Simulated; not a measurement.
N on the 1x1 (0001) surface of hexagonal WC (cut with top plane W), one in a 1x1 cell, energies for each (7.4 Å²). Energies are against ½ N2(g), without zero-point or thermal terms; each row is named by its start.

Host crystal: hexagonal WC, a metal or without a clear band gap (PBE).

The numbers are results of PBE (plane waves to 420 eV, PAW), not measurements.

Model: 7-atom slab (4 W, 3 C; W on both faces), 8.4 Å thick at the start under the adsorbate (thin: gaps and levels are the slab's own), 12x12x1 mesh, Fermi-Dirac 0.1 eV, dipole correction, 3 atoms held, the rest relaxed; each run with such symmetry as its start has; spin where the adsorbate may keep a moment, no spin-orbit, no U, no dispersion correction.

A negative adsorption energy means that the adsorbate is more stable on the surface than in its reference. Starts that drift may end in the same place. Heights count from the host atoms within 0.3 Å of the top one.

```json
[
 {"starting site": "top W", "E_ads (eV)": "2.15", "height (Å)": "1.78", "nearest host atom (Å)": "W 1.78", "bonded to": "W", "Δ work function (eV)": "___", "lateral drift (Å)": "0.0", "moment (μB)": "0.7"},
 {"starting site": "over C at depth 1.4 Å", "E_ads (eV)": "-1.12", "height (Å)": "1.10", "nearest host atom (Å)": "W 2.01", "bonded to": "3 W", "Δ work function (eV)": "1.85", "lateral drift (Å)": "0.0", "moment (μB)": "–"},
 {"starting site": "hollow W-W-W", "E_ads (eV)": "___", "height (Å)": "1.04", "nearest host atom (Å)": "W 1.98", "bonded to": "3 W", "Δ work function (eV)": "1.01", "lateral drift (Å)": "0.0", "moment (μB)": "–"},
 {"starting site": "bridge W-W (span 2.9 Å)", "E_ads (eV)": "-1.12", "height (Å)": "1.10", "nearest host atom (Å)": "W 2.00", "bonded to": "3 W", "Δ work function (eV)": "1.85", "lateral drift (Å)": "0.8", "moment (μB)": "–"}
]
```

### Question
What belongs in the gaps?

### Answer

- top W, Δ work function (eV): 3.70
- hollow W-W-W, E_ads (eV): -0.80
